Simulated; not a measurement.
System: Sm (R-3m, No. 166). Method: LDA (plane waves, PAW).

Run with plane-wave cutoff 520 eV, 18×18×18 k mesh, Fermi–Dirac smearing 0.05 eV, spin-polarised with parallel moments, scalar-relativistic PAW data made under PBE.

Cell (relaxed at this level):

```
Sm
1.0
    8.65450    -1.77933    -0.00087
    8.65450     1.77933    -0.00087
    8.28899     0.00000     3.05926
Sm
3
Direct
  0.00000   0.00000   0.00000
  0.22201   0.22201   0.22201
  0.77799   0.77799   0.77799
```
The run started spin-polarised and ended ferromagnetic, with about 6.0 μB on each Sm atom.

Question: Predict the bulk modulus B0 and pressure derivative B′ of the bulk modulus.

Answer: 
- bulk modulus B0: 19.7 GPa
- pressure derivative B′ of the bulk modulus: 4.1

The run finds no gap.

Note: the magnetic order was assumed, not searched for or taken from measurement; the 4f shell is treated without U or exact exchange, so its levels and filling can be wrong; the volume lies 5 % below that of the published cell; the bulk modulus comes from volumes at which shape and atoms were relaxed.

Spin–orbit coupling is not included.

The result took around 2.1 core-hours (rough).

The program is a quantum-chemistry and plane-wave code.
